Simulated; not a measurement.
Terminations of the (111) surface of germanium (Ge plane on top), measured from the surface 'H on every top atom'. Atoms come from or go to: Ag: fcc Ag, Al: fcc Al, B: alpha boron, Cl: ½ Cl2(g), Ga: alpha gallium, Ge: germanium, H: ½ H2(g), Sb: rhombohedral Sb, Si: silicon, Sn: beta tin. ΔE is the energy of forming the row's surface from that one (negative: more stable at these reservoirs); the vacuum level's shift is aligned on the shared bottom. No zero-point or thermal terms. These are constructed structures in small cells; real faces may alloy, dewet or reconstruct in larger ones, and not all known structures of the face are among them. Slabs of about 13 Å, Fermi-Dirac smearing of 0.025 eV. Bottom of the slabs: H caps. Relaxed from the named starts with such symmetry as they have, on meshes of like density; energies extrapolated to zero smearing; spin only where a row says so; no spin-orbit coupling, no U. Brackets mark spin-polarised runs, whose order is one that fits the cell. Where a second, spin-polarised start was run, the lower counts. A dash marks a value that is undefined for that row (no clear gap, or no work function of a gapped slab) or was not read reliably on its mesh.

All values below come from PBE (plane waves to 420 eV, PAW).

| surface | atoms added per 1x1 | ΔE per 1x1 (eV) | shift of the vacuum level (eV) | work function (eV) |
|---|---|---|---|---|
| full Sb adlayer on top sites | -1 H, +1 Sb | 0.59 | 0.10 | – |
| (√3x√3)R30° Ga adatom at H3 | +0.333 Ga, -1 H | … | -0.20 | 4.16 |
| (√3x√3)R30° Ge adatom at H3 [spin start, no net moment] | +0.333 Ge, -1 H | 0.66 | -0.19 | 4.15 |
| 2x2 Ge adatom at H3 | +0.25 Ge, -1 H | 0.58 | -0.06 | – |
| (√3x√3)R30° Al adatom at H3 | +0.333 Al, -1 H | 0.58 | -0.17 | 4.22 |
| (√3x√3)R30° Si adatom at H3 [spin start, no net moment] | -1 H, +0.333 Si | 0.80 | 0.08 | 4.44 |
| (√3x√3)R30° B adatom at H3 | +0.333 B, -1 H | 1.40 | 0.43 | 4.94 |
| Cl on every top atom | +1 Cl, -1 H | -1.39 | 1.67 | – |
| (√3x√3)R30° Sn adatom at H3 [spin start, no net moment] | -1 H, +0.333 Sn | … | -0.36 | 4.02 |
| 2x2 Ge adatom at T4 | +0.25 Ge, -1 H | … | 0.07 | 4.40 |
| (√3x√3)R30° Ag adatom at T4 | +0.333 Ag, -1 H | 0.85 | -0.02 | 4.48 |
| (√3x√3)R30° B adatom at T4 (3 B–Ge bonds formed) | +0.333 B, -1 H | 1.09 | 0.34 | 4.73 |

Problem. What belongs in the gaps?

Solution. 
- (√3x√3)R30° Ga adatom at H3, ΔE per 1x1 (eV): 0.47
- (√3x√3)R30° Sn adatom at H3 [spin start, no net moment], ΔE per 1x1 (eV): 0.49
- 2x2 Ge adatom at T4, ΔE per 1x1 (eV): 0.52
